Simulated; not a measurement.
# Effect of tensor shear ε_xz = +1.14 % on Zr

Base system: Zr in the hcp (Mg type) structure (space group P6_3/mmc, No. 194; a = 3.2304 Å, c = 5.1788 Å; relaxed with 0.1 eV smearing). Axes: x lies along a and z along c of the hexagonal cell.

Now apply this change: tensor shear ε_xz = +1.14 % (engineering shear γ = 0.0228); the atoms relax in the strained cell.

All numbers come from PBE (PAW; 420 eV plane waves; scalar-relativistic without spin-orbit coupling). Settings: 21×21×11 k-points, 0.1 eV Fermi–Dirac smearing.

The volume per atom stays 23.40 Å³ and the space group changes from P6_3/mmc (No. 194) to C2/c (No. 15). The shortest interatomic distance falls by 0.030 Å to 3.161 Å and the energy grows by 1.0 meV/atom. The pressure (mean of the normal stresses, compression positive) remains 0.0 GPa and the band gap remains zero. The stress (xx, yy, zz, yz, xz, xy; compression positive) is (0.0, 0.0, 0.0, 0.0, -0.6, 0.0) GPa.

Final structure:

```
CELL_PARAMETERS angstrom
      3.23041     0.00000     0.03683
     -1.61520     2.79762    -0.01841
      0.05904     0.00000     5.17879
ATOMIC_POSITIONS crystal
  Zr 0.66667 0.33333 0.75000
  Zr 0.33333 0.66667 0.25000
```

No phonon test of stability was made. The final runs are not spin-polarised.
